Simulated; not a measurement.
Functionals compared on Cl on the 1x1 (001) (indexed on the two-atom tetragonal cell) surface of TiAl (cut with top plane Ti), one in a 2x2 cell, started at the site 'hollow Ti-Ti-Ti-Ti over Al at depth 1.9 Å', in the program (plane waves, PAW). The structure was relaxed with PBE; the other rows are single points on it, each with its references at the same level. Cutoff 420 eV (500 eV for r2SCAN).

Model: 21-atom slab, 7.9 Å thick at the start under the adsorbate (thin: gaps and levels are the slab's own), 5x5x1 mesh, Fermi-Dirac 0.1 eV, dipole correction, 8 atoms held, the rest relaxed; symmetry of the start imposed; no spin, no spin-orbit, no U, no dispersion correction. At the end it is bonded to 4 Ti. In PBE it is, or lies within 0.03 eV of, the lowest of the starts that converged. These notes are the PBE run's. Adsorption energies are against ½ Cl2(g). A negative adsorption energy means that the adsorbate is more stable on the surface than in its reference.

```json
[
 {"functional": "PBE", "adsorption energy (eV)": "-3.70", "work function of the top face (eV)": "4.05", "change of the work function (eV)": "-0.34", "rough cost of the single point": "–"},
 {"functional": "RPBE", "adsorption energy (eV)": "-3.47", "work function of the top face (eV)": "3.91", "change of the work function (eV)": "-0.35", "rough cost of the single point": "around 60 core-seconds (rough)"},
 {"functional": "r2SCAN", "adsorption energy (eV)": "(withheld)", "work function of the top face (eV)": "(withheld)", "change of the work function (eV)": "(withheld)", "rough cost of the single point": "very roughly 2.4 core-minutes"}
]
```

**Question.** Complete the blanks.

**Answer.** 
- r2SCAN, adsorption energy (eV): -4.16
- r2SCAN, work function of the top face (eV): 4.07
- r2SCAN, change of the work function (eV): -0.39

The program is a code for electronic structure.
